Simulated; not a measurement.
System: NiAs-type NiAs. Method: PBE-D3(BJ) (PAW).

Numerical settings: plane-wave cutoff 520 eV, 18×18×12 k mesh (along the axes of the cell as run), Fermi–Dirac smearing 0.05 eV, no spin polarisation, scalar-relativistic PAW data made under PBE.

A third-order Birch–Murnaghan fit to the energies gives V0 = 13.983 Å³/atom, B0 = 146 GPa, B′ = 5.0.

```
V (Å³/atom)  P (GPa)
-----------  -------
13.424          6.60
13.703             …
13.983          0.00
14.263             …
14.542             …
```

**Question.** Estimate the withheld pressures from this fit; the answers are the runs' own values.

**Answer.** 
- 13.703, P (GPa): 3.10
- 14.263, P (GPa): -2.75
- 14.542, P (GPa): -5.20

The formula P = (3/2) B0 (x^(7/3) − x^(5/3)) [1 + (3/4)(B′ − 4)(x^(2/3) − 1)] with x = V0/V meets the computed pressures within 0.02 GPa when these rounded values are put in.

Shape and atoms are relaxed at each volume.

Note: the bulk modulus comes from volumes at which shape and atoms were relaxed.

Static lattice: no zero-point or thermal effects.
